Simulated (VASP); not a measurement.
**SiC: stress against strain**

SiC (wurtzite, P6_3mc, 10.356 Å³/atom and stress up to 0.26 GPa in the relaxed cell, c along z) under a strain ε along a direction in the basal plane (axis x), the other axes held. PBEsol in VASP (plane waves, PAW), 600 eV, 12×12×6 Γ-centred mesh, Gaussian smearing 0.05 eV; ions are relaxed, or left where forces stay under 0.02 eV/Å, within the symmetry of each cell. Stress is positive for a compressed cell.

Here s stands for strain and y for stress xx.

| strain (%) | stress xx (GPa) |
|---|---|
| -1.50 | 7.81 |
| -1.00 | 5.12 |
| -0.50 | 2.52 |
| 0.00 | -0.05 |
| 0.50 | -2.55 |
| 1.00 | -4.95 |
| 1.50 | -7.31 |
| 3.00 | ? |

Q: Using a straight line, estimate the missing y at s = 3.00 from the other rows, showing the fit.

A: Means: s 0, y 0.084. About the means, the sum of products is -35.285 and the sum of squares of s is 7.0000; the slope is their ratio. Least squares gives y = 0.084 - 5.0407·s. Residuals (row less fit): 0.165, -0.005, -0.084, -0.134, -0.114, 0.007, 0.167; standard error 0.137 (degrees of freedom: 5). The slope gives the elastic constant C11 = 504 ± 5 GPa (± standard error of the fit, which holds the terms cut off). At the withheld row, y = 0.084 - 5.0407 × 3.0 = -15.038 GPa. The calculation gives -13.99 GPa, 1.048 GPa above the prediction (4.8 % of the range of y in the table). The row lies outside the fitted rows, so this is an extrapolation. From the scatter of the fitted rows alone, a prediction at this place has a standard error of 0.213 GPa, so the miss is 4.9 times that.

A polynomial of degree 2 through the 12 other runs of the series gives -13.98 there, so most of the miss is curvature that the fit leaves out. SiC is here the rare 2H polytype. Rows are the converged runs of the series near zero and its far end, less any whose ions stayed unrelaxed beside relaxed ones; series whose fitted rows scatter by over a few per cent of the range, as at a crossing or softening among them, aren't shown in this form. Most that stay on the fit to the last digits aren't either.
